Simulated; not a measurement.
Electronic density of states of amorphous selenium (Se64), density 4.43 g/cm³, on a 2×2×2 Γ-centred mesh with a Gaussian width of 0.1 eV; energies count from the Fermi level, whose place inside the gap is arbitrary. Cell and mesh are small, so fine structure isn't converged. Calculation: PBE, scalar-relativistic without spin-orbit coupling, PAW (unnamed code default set, large-core Se) (plane waves to 420 eV). Sampling: a 2×2×2 Γ-centred mesh; Fermi-Dirac width 0.05 eV; no spin polarisation.

A CHGNet melt-quench gave the starting glass, which DFT then relaxed. The hot cell started wider than the set density and was brought back towards it in steps. It is the lowest in DFT energy of 4 quenches. It is a model cell: composition and starting density were chosen by hand, and all elements were melted together. No dispersion term was used. A short ab initio anneal came between quench and relaxation. Its final density is the set value, 4.425 g/cm³. The simulated quench (nominally 18 K/ps over its main leg) is rapid and tends to freeze in more defects than a deposited or slowly cooled glass has. One small periodic cell is one sample of the glass; other quenches scatter about these values. The volume was held where the preparation left it, at a PBE pressure of 1.7 GPa. Stress components on the final sampling reach 2.0 GPa.

```tsv
E - EF (eV)	states/(eV atom)
-12.00	0.26
-11.90	0.30
-11.80	0.25
-11.70	0.24
-11.60	0.25
-11.50	0.31
-11.40	0.30
-11.30	0.30
-11.20	0.41
-11.10	0.51
-11.00	0.55
-10.90	0.53
-10.80	0.55
-10.70	0.59
-10.60	0.43
-10.50	0.23
-10.40	0.06
-10.30	0.00
-10.20	0.00
-10.10	0.00
-10.00	0.00
-9.90	0.00
-9.80	0.00
-9.70	0.00
-9.60	0.00
-9.50	0.00
-9.40	0.00
-9.30	0.00
-9.20	0.00
-9.10	0.00
-9.00	0.00
-8.90	0.00
-8.80	0.00
-8.70	0.00
-8.60	0.00
-8.50	0.00
-8.40	0.00
-8.30	0.00
-8.20	0.00
-8.10	0.00
-8.00	0.00
-7.90	0.00
-7.80	0.00
-7.70	0.00
-7.60	0.00
-7.50	0.00
-7.40	0.00
-7.30	0.00
-7.20	0.00
-7.10	0.00
-7.00	0.00
-6.90	0.00
-6.80	0.00
-6.70	0.00
-6.60	0.00
-6.50	0.00
-6.40	0.00
-6.30	0.03
-6.20	0.22
-6.10	0.47
-6.00	0.56
-5.90	0.71
-5.80	0.85
-5.70	0.82
-5.60	0.78
-5.50	0.77
-5.40	0.73
-5.30	0.68
-5.20	0.73
-5.10	0.78
-5.00	0.76
-4.90	0.74
-4.80	0.76
-4.70	0.81
-4.60	0.79
-4.50	0.71
-4.40	0.67
-4.30	0.69
-4.20	0.75
-4.10	0.73
-4.00	0.71
-3.90	0.71
-3.80	0.65
-3.70	0.60
-3.60	0.58
-3.50	0.55
-3.40	0.41
-3.30	0.31
-3.20	0.25
-3.10	0.33
-3.00	0.45
-2.90	0.56
-2.80	0.63
-2.70	0.66
-2.60	0.65
-2.50	0.72
-2.40	0.78
-2.30	0.78
-2.20	0.75
-2.10	0.77
-2.00	0.87
-1.90	0.88
-1.80	0.86
-1.70	0.84
-1.60	0.87
-1.50	0.91
-1.40	0.91
-1.30	0.89
-1.20	0.84
-1.10	0.78
-1.00	0.69
-0.90	0.64
-0.80	0.63
-0.70	0.62
-0.60	0.54
-0.50	0.48
-0.40	0.26
-0.30	0.05
-0.20	0.00
-0.10	0.00
0.00	0.00
0.10	0.00
0.20	0.00
0.30	0.05
0.40	0.19
0.50	0.34
0.60	0.39
0.70	0.42
0.80	0.52
0.90	0.66
1.00	0.68
1.10	0.63
1.20	0.72
1.30	0.82
1.40	0.82
1.50	0.84
1.60	0.84
```

The gap on this mesh is 0.77 eV; the broadening fills part of it in the curve.
